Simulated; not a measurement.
Here is the system:

End structure of the (113) surface of germanium, 1 pair of surface atoms bonded, Si in place of all Ge surface atoms of the top face, H on every dangling bond (bottom of the slab: built like the top but with Ge in place of Si, H on every dangling bond, free):

```yaml
crystal:
  lattice:
    - [8.14587, 0.00000, 0.00000]
    - [2.03647, 6.75420, 0.00000]
    - [0.00000, 0.00000, 30.00000]
  atoms:
    - { symbol: Ge, position: [0.08940, 0.01250, 0.32632] }
    - { symbol: Ge, position: [0.40222, 0.00655, 0.32552] }
    - { symbol: Ge, position: [0.40164, 0.35495, 0.33629] }
    - { symbol: Ge, position: [0.91931, 0.36226, 0.33722] }
    - { symbol: Ge, position: [0.13527, 0.47045, 0.38039] }
    - { symbol: Ge, position: [0.63729, 0.44210, 0.37693] }
    - { symbol: Ge, position: [0.54008, 0.80978, 0.39147] }
    - { symbol: Ge, position: [0.04912, 0.82905, 0.39415] }
    - { symbol: Ge, position: [0.27621, 0.90934, 0.43833] }
    - { symbol: Ge, position: [0.76857, 0.91018, 0.43467] }
    - { symbol: Ge, position: [0.68137, 0.27276, 0.45047] }
    - { symbol: Ge, position: [0.18164, 0.27544, 0.45095] }
    - { symbol: Ge, position: [0.40909, 0.36364, 0.49415] }
    - { symbol: Ge, position: [0.90909, 0.36364, 0.49415] }
    - { symbol: Ge, position: [0.81818, 0.72727, 0.50862] }
    - { symbol: Ge, position: [0.31818, 0.72727, 0.50862] }
    - { symbol: Ge, position: [0.54627, 0.81736, 0.55249] }
    - { symbol: Ge, position: [0.04571, 0.81448, 0.55190] }
    - { symbol: Ge, position: [0.95052, 0.18170, 0.56423] }
    - { symbol: Ge, position: [0.45926, 0.18069, 0.56831] }
    - { symbol: Ge, position: [0.68856, 0.28062, 0.61196] }
    - { symbol: Ge, position: [0.17794, 0.25914, 0.60880] }
    - { symbol: Ge, position: [0.09202, 0.61927, 0.62275] }
    - { symbol: Ge, position: [0.58936, 0.65187, 0.62667] }
    - { symbol: Si, position: [0.82661, 0.74168, 0.66434] }
    - { symbol: Si, position: [0.30423, 0.73363, 0.66350] }
    - { symbol: Si, position: [0.13481, 0.06807, 0.67308] }
    - { symbol: Si, position: [0.83363, 0.07441, 0.67395] }
    - { symbol: H, position: [0.04505, 0.92122, 0.28238] }
    - { symbol: H, position: [0.48418, 0.91984, 0.28037] }
    - { symbol: H, position: [0.37478, 0.46441, 0.29053] }
    - { symbol: H, position: [0.89158, 0.47318, 0.29165] }
    - { symbol: H, position: [0.85049, 0.64249, 0.70931] }
    - { symbol: H, position: [0.32986, 0.63299, 0.70830] }
    - { symbol: H, position: [0.17567, 0.15278, 0.71627] }
    - { symbol: H, position: [0.75914, 0.15412, 0.71836] }
```

Slab: 36 atoms, 13.7 Å thick at the start with caps and adatoms (thin: gaps and levels are the slab's own); k 4x4x1, smearing 0.025 eV, dipole-corrected; 4 atoms held, the rest relaxed; no symmetry held; no spin, no spin-orbit, no U. In PBE it is, or lies within 0.01 eV a 1x1 cell of, the lowest of the 2 structures of its composition computed so far; larger cells were not tried.

Give the highest filled level below the top vacuum level at the level PBE.

4.70 eV

Estimate the gap of the slab on its k-mesh that PBE returns for this input.

0.76 eV
